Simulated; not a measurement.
Adsorption energy and surface dipole of H on the 1x1 (0001) surface of Ti2AlC (cut with top plane Al), one in a 2x2 cell, started at the site 'top Al', worked from the runs' numbers; total energies count from the potentials' own zero.

The numbers are results of r2SCAN, at the PBE geometry (plane waves to 500 eV, PAW), not measurements.

Model: 37-atom slab, 13.7 Å thick at the start under the adsorbate, 5x5x1 mesh, Fermi-Dirac 0.1 eV, dipole correction, single point; on the structure that PBE left under its start's symmetry; no spin, no spin-orbit, no U, no dispersion correction. At the end it is bonded to Al. In PBE it is, or lies within 0.03 eV of, the lowest of the starts that converged; the order may differ at this level.

| quantity | value |
|---|---|
| slab with the adsorbate | -48604.509 eV |
| clean slab, same cell and mesh | -48588.560 eV |
| reference, ½ H2(g) | -15.945 eV |
| area of the cell | 32.56 Å² |
| change of the step from the bottom to the top vacuum level | 0.692 eV |

### Question
What is the adsorption energy against this reference?

### Answer
E(slab + adsorbate) − E(slab) − E(reference) = 0.00 eV, so in this state the adsorbate is about as stable as in the reference, and a difference this small doesn't settle the sign, at a coverage of 3.07 a nm².

### Question
What dipole does adsorption add to the slab along the outward normal (Helmholtz relation, ε₀ = 0.005526 e/(V·Å))?

### Answer
p = −ε₀·A·ΔV = -0.125 e·Å = -0.60 D; its negative end points to the vacuum, which raises the vacuum level.
